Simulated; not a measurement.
Base system: Li₂S in the anti-fluorite structure (space group Fm-3m, No. 225).

```
Li2S
1.0
    0.00000     2.85283     2.85283
    2.85283     0.00000     2.85283
    2.85283     2.85283     0.00000
Li S
2 1
Direct
  0.25000   0.25000   0.25000
  0.75000   0.75000   0.75000
  0.00000   0.00000   0.00000
```

Cartesian axes are those of the cell as printed.

The values are results of Kohn–Sham DFT with the PBE functional, run with PAW and 420 eV plane waves, spin-orbit coupling left out, not measurements.

The change: every lattice vector is shortened by 2.50 %, atoms relaxed at fixed cell.

**Question.** Predict the stress tensor and what it implies for the stiffness.

**Answer.** Stress of the strained cell less that of the base (GPa, compression positive):
```
   3.58    0.00    0.00
   0.00    3.58    0.00
   0.00    0.00    3.58
```

Then B = −ΔP/(ΔV/V₀) with ΔV/V₀ = -0.0731 gives secant stiffness values (nonlinear terms included at this strain): B ≈ 49 GPa.

As a check, the harmonic strain energy −½ V₀ Δσ:ε is 13 meV/atom; the computed energy rise is 12 meV/atom.

No phonon test of stability was made.
